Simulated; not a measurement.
Subject: the energy of the reaction as written. Reaction: cell B → cell A. A negative value means that the right-hand side lies lower.

Cell A: a slab of MoSi2 (P6₂22) cut along (0001), 9 atoms, hexagonal cell of 4.61 Å (18.4 Å²), symmetry C222, 4.5 Å thick under 16 Å of vacuum, in-plane vectors held at the crystal's; planes from bottom to top: MoSi2 × 3; all atoms within 0.5 Å of the crystal's sites, so no reconstruction; the host is a cell from a database of computed structures that this text hasn't matched to a measured one; spin state with PBE: run without spin, k-point mesh 8×8×1.
```
CELL_PARAMETERS angstrom
      4.61310     0.00000     0.00000
     -2.30655     3.99506     0.00000
      0.00000     0.00000    20.37552
ATOMIC_POSITIONS crystal
  Mo 0.00000 0.00000 0.39930
  Si 0.32359 0.65771 0.39028
  Si 0.67641 0.34229 0.39028
  Mo 0.00000 0.50000 0.50000
  Si 0.34204 0.15796 0.50000
  Si 0.65796 0.84204 0.50000
  Mo 0.50000 0.50000 0.60070
  Si 0.84229 0.17641 0.60972
  Si 0.15771 0.82359 0.60972
```

Cell B: a slab of MoSi2 (I4/mmm) cut along (110), 9 atoms, hexagonal cell of 4.55 Å (17.9 Å²), symmetry Cmmm, 4.5 Å thick under 16 Å of vacuum, in-plane vectors held at the crystal's; planes from bottom to top: MoSi2 × 3; all atoms within 0.5 Å of the crystal's sites, so no reconstruction; spin state with PBE: run without spin, k-point mesh 8×8×1.
```yaml
crystal:
  lattice:
    - [4.54671, 0.00000, 0.00000]
    - [-2.27578, 3.93896, 0.00000]
    - [0.00000, 0.00000, 20.54305]
  atoms:
    - { symbol: Mo, position: [0.00000, 0.00000, 0.39394] }
    - { symbol: Si, position: [0.32881, 0.66440, 0.38981] }
    - { symbol: Si, position: [0.67119, 0.33560, 0.38981] }
    - { symbol: Mo, position: [0.00000, 0.50000, 0.50000] }
    - { symbol: Si, position: [0.32777, 0.16388, 0.50000] }
    - { symbol: Si, position: [0.67223, 0.83612, 0.50000] }
    - { symbol: Mo, position: [0.00000, 0.00000, 0.60606] }
    - { symbol: Si, position: [0.32881, 0.66440, 0.61019] }
    - { symbol: Si, position: [0.67119, 0.33560, 0.61019] }
```

Plane-wave PAW calculations with the program, its default PAW set, cutoff 420 eV. The structures are at rest with PBE, within the held lattices. Neutral cells; Fermi-Dirac smearing of at most 0.05 eV in the solids, energies taken to zero width. A dispersion term (D3(BJ), or D4 for r2SCAN) was computed beside these levels and is taken off wherever the name lacks it. Static lattices, no vibrational contributions. No structure search was made; lower ones may exist. No correction for cell size.

Problem. Give the value at the level PBE.

Solution. 0.15 eV, for cell B → cell A.
